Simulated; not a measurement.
Input and output of a self-consistent single point for ZnAl2O4 (Fd-3m, 14 atoms in the cell) (unnamed code).

Level of theory: PBE, PAW files (plane waves; the unnamed code).

```
ZnAl2O4
1.0
    0.00000     3.97826     3.97826
    3.97826     0.00000     3.97826
    3.97826     3.97826     0.00000
Al Zn O
4 2 8
Direct
  0.62500   0.12500   0.62500
  0.12500   0.62500   0.62500
  0.62500   0.62500   0.12500
  0.62500   0.62500   0.62500
  0.00000   0.00000   0.00000
  0.25000   0.25000   0.25000
  0.38900   0.83300   0.38900
  0.41700   0.86100   0.86100
  0.38900   0.38900   0.83300
  0.86100   0.41700   0.86100
  0.38900   0.38900   0.38900
  0.86100   0.86100   0.86100
  0.83300   0.38900   0.38900
  0.86100   0.86100   0.41700
```

Reference input (self-consistent single point, DFT, PBE, plane waves, PAW files): kpoints.mp_grid.grid = 7 7 7; hamiltonian.xc = pbe; hamiltonian.pseudopotentials = {kind: paw} (the program's default PAW files); scf.occupations.method = gaussian; scf.occupations.width = 0.02 eV. This run's input differs from it in these lines:

```diff
@@ -32,2 +32,4 @@
     width: 0.02 eV
+  convergence:
+    dr2_threshold: 1.0e-01 eV
 output:
```

The program printed (abridged):

```
SCF iter   1: F=—  HF=-13348.998124 eV  |F-HF|=—  |Δ(HF+E_count)|=         —  Δρ=1.38e-1  dr2=1.72e1  ethr=3.10e-3  ⟨swp⟩=7.2  Hψ=5027  notcnv=0  defer=21
all-band conjugate gradients solve this SCF's bands
preconditioner: auto → Resta (q_TF=auto, 2.550 Å⁻¹)
SCF iter   2: F=—  HF=-13344.166633 eV  |F-HF|=—  |Δ(HF+E_count)|=    4.83e0  Δρ=3.81e-2  dr2=1.27e0  ethr=3.10e-3  ⟨swp⟩=3.1  Hψ=2392  notcnv=0  defer=151
   [... lines left out ...]
WARN: F and its Harris–Foulkes estimate disagree by 2.14e-2 eV at the final density (on a DFT+U run the figure also counts the on-site term, by absolute value) …
solved again in the potential of the output density, both published band edges move by more than their bars of 0.0100 and 0.0100 eV — the edges read 8.161 and …
SCF 1 converged in 4 iterations: F = -13343.660727 eV  dr2 = 8.21e-2
Stability not checked: this state was not tested for a lower state beside it, because too few of the mixer's solves of this state at the end of the SCF gave a …
Free energy (F): -13343.660727 eV
Internal energy: -13343.660727 eV  (E = F + TS)
E sigma→0 (E₀):  -13343.660727 eV
Fermi energy:    10.370610 eV
--- Forces (eV/Å), atoms counted from 1 ---
  atom   1  Al     0.00000000     0.00000000    -0.00000000
  atom   2  Al     0.00000000     0.00000000    -0.00000000
  atom   3  Al     0.00000000    -0.00000000    -0.00000000
  atom   4  Al     0.00000000    -0.00000000     0.00000000
  atom   5  Zn    -0.00000000    -0.00000000     0.00000000
   [... lines left out ...]
  atom  14  O     -0.10995745    -0.10995745     0.10995745
--- Stress (GPa, compression-positive) ---
       17.613200       0.000000       0.000000
        0.000000      17.613200       0.000000
        0.000000      -0.000000      17.613200
  P = ⅓ Tr σ = 17.6132 GPa (176.132 kbar)
  The stress holds the Pulay correction. Without it, at fixed plane waves, as pw.x and ABINIT print it: P = 17.0818 GPa
```

The run converged in 4 iterations. Against the reference run the free energy rises by 2.6 meV/atom, the pressure goes from 18.06 to 17.61 GPa, the largest force goes from 0.204 to 0.190 eV/Å and the gap on the mesh goes from 4.447 to 4.419 eV.

The starting cell has typed, rounded lattice constants, without a prior relaxation at this level. Its lattice was rescaled by a random factor within 2.5 % of one. With a pressure of about 18 GPa the cell is away from its equilibrium volume at this level. The unnamed code's pressure includes its estimate of the finite-basis (Pulay) stress. Without the estimate this run gives 17.08 GPa.

Keys are those of the unnamed code.
